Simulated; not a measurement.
**Ge2Sb2Te5 under a change: Li interstitial (started 2.52 Å from the nearest host atom), symmetric start**

The parent structure is an 18-atom supercell of Ge2Sb2Te5 in the Petrov stacking (Ge layers next to the Te–Te gap; space group P-3m1, No. 164; a = 4.1425 Å, c = 16.6850 Å) at its relaxed geometry.

Modification: a neutral Li interstitial (started 2.52 Å from the nearest host atom), symmetric start, atoms relaxed at fixed cell.

Method: DFT with PBEsol-D3(BJ), PAW potentials and a 420 eV plane-wave cutoff, scalar-relativistic without spin-orbit coupling, earlier PAW set. k-mesh 5×8×2 (Γ-centred); smearing 0.05 eV (Fermi–Dirac).

```json
[
 {"quantity": "pressure", "base": "0.0 GPa", "changed": "1.0 GPa", "shift": "+1.0 GPa"},
 {"quantity": "final site of the added atom", "base": "–", "changed": "4 Te at 2.59–3.17 Å and 1 Ge at 2.65 Å and 3 Sb at 2.77–2.84 Å", "shift": "–"}
]
```

Final structure:

```
CELL_PARAMETERS angstrom
      6.21370    -3.58748     0.00000
      2.07123     3.58748     0.00000
      0.00000     0.00000    16.68501
ATOMIC_POSITIONS crystal
  Te 0.99643 0.00000 0.99843
  Te 0.49693 0.50000 0.99196
  Sb 0.80961 0.50000 0.11260
  Sb 0.34503 0.00000 0.10813
  Sb 0.16124 0.50000 0.87899
  Sb 0.66818 0.00000 0.87318
  Te 0.19399 0.50000 0.22693
  Te 0.64780 0.00000 0.23023
  Te 0.83274 0.50000 0.76875
  Te 0.32914 0.00000 0.77244
  Ge 0.00463 0.00000 0.34701
  Ge 0.50483 0.50000 0.34313
  Ge 0.00205 0.00000 0.65831
  Ge 0.49983 0.50000 0.66037
  Te 0.83967 0.50000 0.42998
  Te 0.33646 0.00000 0.42973
  Te 0.16895 0.50000 0.57322
  Te 0.66655 0.00000 0.57484
  Li 0.99595 0.00000 0.18845
```

In so small a cell the defect repeats every few ångströms: this is an ordered compound, not a dilute defect. The defect started on the symmetric site and kept its symmetry, so it may sit on a saddle. The final runs are not spin-polarised. The defect cell is not spin-polarised. The D3 term's C6 switches between coordination references near this geometry, which can add small steps to energies.
